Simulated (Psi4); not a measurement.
Psi4 1.11, M06-L/def2-svp: cyclohexanone (O=C1CCCCC1), 17 atoms. The geometry is a generated start, not checked to be a minimum at this level.

```yaml
task: gradient
method: m06-l
basis: def2-svp
memory: 7 GB
scf_type: df (default)
guess: auto, which took SAD (default)
diis_max_vecs: 10 (default)
scf_initial_accelerator: adiis (default)
e_convergence: 1e-08 (default)
d_convergence: 1e-08 (default)
basis functions (reference run): 148
grid points (reference run): 3008460
```

```xyz
17

O      2.6708     0.4406    -0.0453
C      1.5035     0.2711     0.2063
C      0.5051     1.4030     0.2761
C     -0.7539     1.0932    -0.5395
C     -1.3565    -0.2388    -0.1120
C     -0.3386    -1.3563    -0.3104
C      0.9214    -1.0890     0.5140
H      0.2310     1.5365     1.3259
H      0.9783     2.3210    -0.0746
H     -1.4774     1.8997    -0.4051
H     -0.4928     1.0507    -1.5991
H     -2.2538    -0.4473    -0.6973
H     -1.6475    -0.1895     0.9399
H     -0.7677    -2.3173    -0.0188
H     -0.0698    -1.4175    -1.3671
H      1.6780    -1.8533     0.3288
H      0.6698    -1.1068     1.5782
```
Charge 0, spin multiplicity 1.

Yardstick: the run with dft_radial_points = 200, dft_spherical_points = 974, dft_pruning_scheme = none (default), which is not proven converged either. One run each, on a shared machine, so no times are given.

Settings tried, all else as in the reference:
- dft_radial_points = 99, dft_spherical_points = 590, dft_pruning_scheme = robust
- dft_radial_points = 35, dft_spherical_points = 110
- dft_radial_points = 99, dft_spherical_points = 590
- dft_radial_points = 99, dft_spherical_points = 590, dft_pruning_scheme = treutler
- dft_radial_points = 75 (default), dft_spherical_points = 434
- dft_radial_points = 75 (default), dft_spherical_points = 302 (default), dft_pruning_scheme = treutler
- dft_radial_points = 150, dft_spherical_points = 770
- dft_radial_points = 75 (default), dft_spherical_points = 302 (default), dft_pruning_scheme = robust
- dft_radial_points = 25, dft_spherical_points = 50
- dft_radial_points = 75 (default), dft_spherical_points = 302 (default)
- dft_radial_points = 50, dft_spherical_points = 194

Which of these stay within 10 meV/atom in energy, 100 meV/Å in forces (largest component) of the reference run?

Within it: dft_radial_points = 150, dft_spherical_points = 770; dft_radial_points = 99, dft_spherical_points = 590; dft_radial_points = 99, dft_spherical_points = 590, dft_pruning_scheme = robust; dft_radial_points = 75 (default), dft_spherical_points = 434; dft_radial_points = 75 (default), dft_spherical_points = 302 (default), dft_pruning_scheme = robust; dft_radial_points = 75 (default), dft_spherical_points = 302 (default); dft_radial_points = 50, dft_spherical_points = 194; dft_radial_points = 75 (default), dft_spherical_points = 302 (default), dft_pruning_scheme = treutler; dft_radial_points = 99, dft_spherical_points = 590, dft_pruning_scheme = treutler. Outside: dft_radial_points = 25, dft_spherical_points = 50; dft_radial_points = 35, dft_spherical_points = 110.

```tsv
setting	grid points	energy against the reference	difference in forces (largest component)
the reference	3008460	—	—
dft_radial_points = 150, dft_spherical_points = 770	1797068	+0.0031 meV/atom	0.61 meV/Å
dft_radial_points = 99, dft_spherical_points = 590	912544	−0.022 meV/atom	2.9 meV/Å
dft_radial_points = 99, dft_spherical_points = 590, dft_pruning_scheme = robust	631662	−0.022 meV/atom	2.9 meV/Å
dft_radial_points = 75 (default), dft_spherical_points = 434	510963	−0.023 meV/atom	4.8 meV/Å
dft_radial_points = 75 (default), dft_spherical_points = 302 (default), dft_pruning_scheme = robust	241360	−0.081 meV/atom	12 meV/Å
dft_radial_points = 75 (default), dft_spherical_points = 302 (default)	355826	−0.048 meV/atom	13 meV/Å
dft_radial_points = 50, dft_spherical_points = 194	155163	−0.18 meV/atom	37 meV/Å
dft_radial_points = 75 (default), dft_spherical_points = 302 (default), dft_pruning_scheme = treutler	191992	+3.8 meV/atom	50 meV/Å
dft_radial_points = 99, dft_spherical_points = 590, dft_pruning_scheme = treutler	464790	+4.1 meV/atom	53 meV/Å
dft_radial_points = 25, dft_spherical_points = 50	20235	+6.7 meV/atom	310 meV/Å
dft_radial_points = 35, dft_spherical_points = 110	61737	−1.6 meV/atom	480 meV/Å
```

Total energies are compared; such shifts often cancel in part in energy differences. The gradients leave out the derivatives of the grid weights. The tolerance is a choice made for this comparison.
